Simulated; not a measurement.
BeSe, element substitutions

Start from BeSe in the zinc blende structure (space group F-43m, No. 216; a = 5.1289 Å).

Each row replaces one element on all its sites; cell and atoms are relaxed.

Levels (PAW): PBEsol (420 eV, without spin-orbit coupling); r2SCAN (500 eV, no spin-orbit coupling); HSE06 (420 eV, without spin-orbit coupling).

Band gaps by level, all at the geometries relaxed with PBEsol:

```
case      PBEsol   r2SCAN    HSE06
-------  -------  -------  -------
base     2.47 eV  3.08 eV  3.45 eV
Se → S   2.91 eV        …        …
Se → Te  1.84 eV  2.31 eV        …
Be → Mg  2.52 eV        …  3.64 eV
```

**Question.** Complete the table.

**Answer.** 
- Se → S, r2SCAN: 3.55 eV
- Se → S, HSE06: 4.04 eV
- Se → Te, HSE06: 2.62 eV
- Be → Mg, r2SCAN: 3.36 eV

Single points use the geometry relaxed with PBEsol. HSE06 was sampled on its mesh, a few special points and the semilocal edge points, so its gap is an upper bound. With Te present, leaving out spin-orbit coupling can change the band edges. No phonon test of stability was made. For MgSe in this form, whether it has been made was not checked. This is not the structure that MgSe has at room temperature and ambient pressure.
